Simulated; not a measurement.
**P-62m Y3Si5, response to strain**

Consider Y$_{3}$Si$_{5}$ (space group P-62m, No. 189; a = 6.591 Å, c = 4.189 Å; a model built by putting Y and Si on the sites of a known structure type; it corresponds to the known AlB2-derived yttrium silicide with ordered silicon vacancies). Axes: x lies along a and z along c of the hexagonal cell.

Strains are applied to the cell and any free atomic positions relax; under biaxial strain the out-of-plane vector relaxes too.

Levels (PAW): PBE (420 eV, no spin-orbit coupling); PBEsol (420 eV, scalar-relativistic without spin-orbit coupling).

The base cell above is that of PBE; each level relaxes its own structures.

Notes on the quantities. pressure: mean of the normal stresses, compression positive.

```csv
case,"pressure, PBE","pressure, PBEsol"
"biaxial strain −0.32 %, plane normal [001], relaxed out of plane",0.3 GPa,0.3 GPa
isotropic strain −2.38 %,6.8 GPa,7.7 GPa
isotropic strain +3.17 %,-6.1 GPa,-6.7 GPa
isotropic strain +3.58 %,-6.7 GPa,-7.3 GPa
```

The two levels differ by at most about 0.9 GPa. They put the cases in the same order.

Without a gap, meshes like the base's 8×8×11 leave anisotropic stresses uncertain by several tenths of a GPa, and small strain energies with them. No phonon test of stability was made. All final runs are without spin polarisation. An odd electron count without spin: Y3Si5.
